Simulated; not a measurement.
```xyz
130
Lattice="10.2333 -0.0001 -0.0675 -5.1169 8.8623 -0.0123 -3.9520 3.2420 25.3388" Properties=species:S:1:pos:R:3 pbc="T T T"
Si    -0.9731     6.8740     1.7185
Si    -4.7699     8.1988     1.5040
Si     7.0792     0.5253     0.1970
Si     3.3838     1.6541     1.5076
Si    -0.2257     3.1628     1.4490
Si     6.3442     4.3739     1.5444
Si     2.6489     5.5666     1.4588
Si     1.1451     1.4263     0.6534
Si     7.8420     2.7817     0.5853
Si     4.1562     3.7913     0.9045
Si     0.4307     5.3182     0.6339
Si    -3.1799     6.5745     0.9403
Si     3.4506     7.4774     0.3288
Si     4.8167    -0.0770     0.5607
Si     1.9418     3.5023     4.6094
Si    -1.7205     4.7612     4.7142
Si     4.8255     6.0556     4.6224
Si     1.2505     7.4066     4.6294
Si    -2.5248     8.5620     4.6727
Si     9.1119     0.9995     4.5611
Si     5.6214     2.1748     4.5931
Si    -0.9733     6.8903     4.0326
Si    -4.7484     8.1925     3.8757
Si     7.0100     0.5563     3.5159
Si     3.3951     1.7580     3.8676
Si    -0.2648     3.0960     3.8463
Si     6.3095     4.3454     3.8916
Si     2.6192     5.6361     3.8303
Si    -0.2583     9.0036     7.7481
Si     1.2011     1.4485     7.7748
Si     7.7674     2.6680     7.7585
Si     4.1332     3.9580     7.8150
Si     0.4907     5.2217     7.7936
Si    -3.1745     6.4802     7.8543
Si     3.3944     7.7758     7.8122
Si     1.9514     3.5387     6.9814
Si    -1.7146     4.7821     7.0693
Si     4.8474     6.0729     7.0111
Si     1.2274     7.3308     6.9872
Si    -2.4780     8.5838     7.0267
Si    -1.0040     1.0067     7.0098
Si     5.5742     2.2598     6.9708
Si     2.6357     5.6632    11.0192
Si    -0.9209     6.9107    11.0110
Si    -4.6026     8.2592    10.9112
Si     1.8939     9.4717    10.9285
Si     3.4533     1.8301    10.9420
Si    -0.2489     3.1012    10.9566
Si     6.3678     4.3923    10.9463
Si    -0.2581     9.0032    10.1054
Si     1.2469     1.4729    10.1256
Si     7.7914     2.7092    10.1163
Si     4.1415     3.9841    10.2087
Si     0.4865     5.2160    10.1607
Si    -3.1407     6.5113    10.2312
Si     3.4017     7.7740    10.1978
Si     5.5351     2.4733    14.3151
Si     2.0227     3.3958    14.0249
Si    -1.6126     4.7747    14.1976
Si     4.9206     6.2090    13.7578
Si     1.1159     6.9118    14.7445
Si    -2.3507     8.5246    14.1846
Si    -6.1204     9.8769    14.1399
Si     2.6719     5.6330    13.4005
Si    -0.8710     6.9067    13.4063
Si    -4.5489     8.3154    13.2368
Si     1.9357     9.8324    13.2562
Si     3.5005     1.7607    13.3009
Si    -0.2095     3.1004    13.3171
Si     6.4047     4.4396    13.3044
Si    -0.1036     4.8206    16.7911
Si     2.8774     8.6510    16.5164
Si     4.9303     3.2805    16.5749
Si    -2.9506     8.4191    16.4841
Si     5.6428     4.0377    19.3207
Si    -2.2551     8.5740    19.4037
Si    -5.3429     6.4352    16.0796
Si     1.9517     2.5925    16.2298
O      0.7867     3.4669    16.9453
O      3.6062     7.2072    16.6672
O     -1.4653     4.6587    15.8760
O      1.5855     8.3565    15.4838
O      5.8718     3.1992    17.9060
O     -2.0066     8.2205    17.8070
O     -6.4212     9.7426    15.7866
O      0.7895     5.9811    16.0690
O     -4.0174     7.1851    16.6658
O      3.4507     2.6455    16.9137
O     -0.4341     5.1547    18.3380
O      2.5096     9.2029    17.9967
O      4.7139     4.8833    16.4299
O     -3.6692     9.9065    16.4636
O      4.2990     4.9795    19.2925
O     -3.6533     9.4115    19.4971
Si    -2.3706     5.6921    20.8325
Si     0.1299    10.1854    20.7088
Si     3.2256     5.8357    20.1880
Si    -4.6152    10.3709    20.3997
Si     3.0345     5.5971    23.2483
Si    -4.5096    10.0521    23.4691
Si     2.8445     8.9560    19.6080
Si     0.2604     4.6373    19.7453
O     -0.8374     5.1141    20.8459
O      1.5125     9.3360    20.4663
O     -3.2847     4.9454    19.7031
O     -1.0014     9.5297    19.7584
O      3.6437     5.6246    21.7454
O     -4.0127    10.3015    21.9304
O      5.5053     2.8924    20.4389
O     -2.3375     7.2755    20.3989
O     -6.1595     9.8878    20.1897
O      1.6988     5.3628    19.9081
O     -2.9685     5.3442    22.3376
O     -0.4781    10.2479    22.2174
O      3.3001     7.4105    19.7970
O     -4.5761    11.9062    19.8616
O      1.5443     6.2662    23.1866
O     -6.0321     9.4917    23.2554
Si     0.1454     6.5933    23.9663
Si    -7.2820    10.2463    23.9904
Si    -0.0087     9.5227    23.5909
Si    -2.2728     4.5835    23.6525
O      3.9674     6.4634    24.2901
O     -4.5987    11.4562    24.3225
O      3.0231     4.0676    23.8453
O     -3.6074     8.9597    24.3246
O      1.6245     9.4026    23.4982
O     -0.7770     5.2642    23.7014
O     -0.5593     7.9679    23.3853
O     -2.2761     2.9434    23.4174
```

The first 70 atoms are the substrate (Si), the rest the film (SiO2-cr).

Method: PBE (plane waves to 420 eV, PAW). Scalar-relativistic, without spin–orbit coupling; PBE gaps are too small against experiment. Its k-point mesh 3×3×1, Fermi–Dirac width 0.05 eV.

Describe the bonding at the interfaces and give the slope of the mean potential energy in the substrate.

A periodic stack without vacuum, alpha cristobalite (1 0 1) on silicon (1 1 1) (film strained to the substrate, started from cuts of the bulks and a machine-learned relaxation; metallic at this level, with no gap by band count): substrate slab Si70, film Si20O40, surface cells [[1, -3], [2, 1]] and [[-1, 1], [-1, -1]], film strained by +0.7 and +1.5 %, outermost planes Si/Si and OSi/OSi as cut, which need not be the usual terminations and can put a slab off its formula.
The interface area comes out as 90.7 Å² and the period is 25.33 Å. The gaps between the outermost planes at the two interfaces is 0.75 and 1.22 Å. The O–Si contacts across the interfaces within 1.22 times the sum of covalent radii is 8, mean 1.69 Å. The Si–Si contacts across the interfaces within 1.22 times the sum of covalent radii comes out as 8, mean 2.37 Å and the spin-polarised check at this geometry is keeps a moment, energy -0.02 eV. The slope of the mean potential energy in the substrate comes out as -6.1 MV/cm × e.
